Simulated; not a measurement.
We consider C (R-3m, No. 166, 4 atoms in the cell; start mp-2516584; another form than the element's usual one), described by PBE0 (plane waves, PAW).

Numerical settings: plane-wave cutoff 460 eV, 12×12×12 k mesh, Fermi–Dirac smearing 0.01 eV, scalar-relativistic PAW data made under PBE.

Computed at the level's own relaxed cell: a stack of graphite-like layers. No dispersion correction was used, so the layers sit about 4 Å apart, much too far for graphite, and the splittings between layers come out too small. The valence band maximum lies at K, beside a small gap (0.36 eV) that may depend on the k mesh.

```xyz
4
Lattice="1.2247 0.7071 8.0845 -1.2247 0.7071 8.0845 0.0000 -1.4142 8.0845" Properties=species:S:1:pos:R:3 pbc="T T T"
C      0.0000     0.0000    22.2392
C      0.0000     0.0000     2.0144
C      0.0000     0.0000     6.0701
C      0.0000     0.0000    18.1835
```

List the 10 lowest band energies at Γ above −25 eV (eV, relative to the valence band maximum), grouping those that round alike.

At Γ: -22.47, -22.40, -9.56, -8.83, -4.19 (×4), 4.07, 8.12.

Note: the run warned that its exchange threshold was loose for the stress.

A start named mp-… is a Materials Project structure, which need not be a measured phase.

The program is a code for electronic structure.
